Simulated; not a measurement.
Model: wurtzite AlN(10-10), 3x2 cell, 3 double layers, lowest double layer fixed; cell 9.3 x 10.0 Å; about 6 Å thick over the host's atoms, 24 atoms held. Method: PBE-D3(BJ) (plane waves to 420 eV, PAW). Sampling: 1x1x1 k points. The slab states were run without spin polarisation. A thicker slab, a larger cell or a denser mesh can move such energies by a tenth of an eV or more. All energies are electronic energies at 0 K, without vibrations. Each state was relaxed from one prepared geometry.

One C2H2 a cell is brought to wurtzite AlN(10-10). Relaxed result near the molecule:

| atom | x (Å) | y (Å) | z (Å) |
|---|---|---|---|
| Al(2) | 1.559 | 2.444 | 6.436 |
| N(3) | 1.581 | 4.344 | 6.378 |
| N(24) | 3.114 | 1.830 | 7.228 |
| Al(26) | 4.669 | 2.444 | 6.436 |
| N(27) | 4.647 | 4.344 | 6.379 |
| N(36) | 3.114 | 6.878 | 7.211 |
| Al(37) | 3.114 | 5.085 | 7.148 |
| C(b0) | 3.105 | 5.095 | 9.536 |
| C(b1) | 3.113 | 3.913 | 9.227 |
| H(b2) | 3.109 | 2.898 | 8.758 |
| H(b3) | 3.103 | 6.123 | 9.840 |

Question: What is the adsorption energy against the free C2H2 and the slab before, and how much of it is dispersion?

Answer: -1.01 eV (negative: bound); the D3 term gives -0.34 eV of it. Bonds to the surface: Al(37)-C(b0) 2.39 Å, Al(37)-C(b1) 2.39 Å.
